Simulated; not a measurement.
Consider the formation energy of Mg2Fe (Fm-3m) from the elements. Reaction: 2 Mg (hcp) + Fe (bcc) → Mg2Fe (Fm-3m). A negative value means that the right-hand side lies lower. The value is per atom of the solid.

Mg2Fe (Fm-3m), 3 atoms in the cell; this is a structure built by hand that this text hasn't matched to a measured one; spin state with PBE: net moment 2.4 μB a cell, k-point mesh 14×14×14 on the run's own vectors.
```yaml
crystal:
  lattice:
    - [0.00000, 3.18514, 3.18514]
    - [3.18514, 0.00000, 3.18514]
    - [3.18514, 3.18514, 0.00000]
  atoms:
    - { symbol: Fe, position: [0.00000, 0.00000, 0.00000] }
    - { symbol: Mg, position: [0.25000, 0.25000, 0.25000] }
    - { symbol: Mg, position: [0.75000, 0.75000, 0.75000] }
```

Mg (hcp, P6₃/mmc), 2 atoms in the cell, k-point mesh 24×24×12 on the run's own vectors. Conventional cell: a = b = 3.195 Å, c = 5.197 Å, α = β = 90.00°, γ = 120.00°.

Fe (bcc, Im-3m), 1 atom in the cell; spin state with PBE: net moment 2.2 μB a cell, k-point mesh 30×30×30 on the run's own vectors. Conventional cell: a = 2.832 Å, b = 2.832 Å, c = 2.832 Å, α = 90.00°, β = 90.00°, γ = 90.00°.

Plane-wave PAW calculations with the program, its default PAW set, cutoff 420 eV. The structures are at rest with PBE. Neutral cells; Fermi-Dirac smearing of at most 0.10 eV in the solids, energies taken to zero width. A dispersion term (D3(BJ), or D4 for r2SCAN) was computed beside these levels and is taken off wherever the name lacks it. Nuclei at rest; no vibrational terms. No search over spin orders was made beyond those shown. Where moments are parallel, another order may lie lower.

Q: Estimate the value that PBE returns for this input.

A: 0.58 eV/atom, for 2 Mg (hcp) + Fe (bcc) → Mg2Fe (Fm-3m).
